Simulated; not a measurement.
Start of a relaxation of CdI2 on CdI2 (CdI2 octahedral (1T)):

```
CELL_PARAMETERS angstrom
      4.24647     0.00000     0.00000
     -2.12323     3.67755     0.00000
      0.00000     0.00000    27.98000
ATOMIC_POSITIONS crystal
  I  0.66667 0.33333 0.32166
  Cd 0.00000 0.00000 0.38313
  I  0.33333 0.66667 0.44460
  I  0.00000 0.00000 0.55540
  Cd 0.33333 0.66667 0.61687
  I  0.66667 0.33333 0.67834
```

Calculation: PBE (plane waves to 420 eV, PAW). Scalar-relativistic, without spin–orbit coupling. Its k-point mesh 9×9×1, Fermi–Dirac width 0.01 eV. A dipole correction is on.

Without a dispersion term the force test is met over a range of spacings. Held fixed: the whole cell; free forces relaxed under 0.012 eV/Å.

### Question
What does it relax into, and how much energy is released?

### Answer
The energy falls by 0.122 eV, and the end has space group P-3m1, which the start had and the run cannot lower; the largest move of an atom within the cell is 0.720 Å (I6).

```
CELL_PARAMETERS angstrom
      4.24647     0.00000     0.00000
     -2.12323     3.67755     0.00000
      0.00000     0.00000    27.98000
ATOMIC_POSITIONS crystal
  I  0.66667 0.33333 0.29591
  Cd 0.00000 0.00000 0.35861
  I  0.33333 0.66667 0.42132
  I  0.00000 0.00000 0.57868
  Cd 0.33333 0.66667 0.64139
  I  0.66667 0.33333 0.70409
```
